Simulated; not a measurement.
# Sr: strain along the normal

Sr (fcc, Fm-3m, 54.785 Å³/atom at rest) under an equal strain ε in the (001) plane with the normal axis free, as in a coherent film. PBE in a plane-wave DFT program (PAW, default set), 420 eV, 13×13×13 Γ-centred mesh, Fermi-Dirac smearing 0.05 eV; ions are relaxed within the symmetry of each cell.

Here s stands for strain and y for normal strain.

```csv
strain (%),normal strain (%)
-1.50,1.99
-1.00,1.38
-0.50,0.73
0.00,0.00
0.50,-0.65
1.00,-1.39
1.50,-2.17
3.00,?
```

The 7 complete rows are fitted with a straight line, y against s. Means: s 0, y -0.016. About the means, the sum of products is -9.7000 and the sum of squares of s is 7.0000; the slope is their ratio. Least squares gives y = -0.016 - 1.3857·s. Residuals (row less fit): -0.073, 0.010, 0.053, 0.016, 0.059, 0.012, -0.075; standard error 0.060 (degrees of freedom: 5). The slope, -1.39 ± 0.02, is the elastic response of the normal axis, −2C12/C11 for this plane.

Problem. Predict the withheld y at s = 3.00 from the fit, and compare with the calculation.

Solution. y = -0.016 - 1.3857 × 3.0 = -4.173%. The calculation gives -4.69%, 0.517% below the prediction (7.7 % of the range of y once this row is counted in). The row lies outside the fitted rows, so this is an extrapolation. From the scatter of the fitted rows alone, a prediction at this place has a standard error of 0.093%, so the miss is 5.6 times that.

One order more, fitted to all 13 runs of the series, follows each within 0.05, so the miss is the next term of a smooth law. In a metal these values are sensitive to mesh and smearing; energies are taken to zero smearing, stresses follow the free energy. Rows are the converged runs of the series near zero and its far end; series whose fitted rows scatter by over a few per cent of the range, as at a crossing or softening among them, aren't shown in this form. Most that stay on the fit to the last digits aren't either.
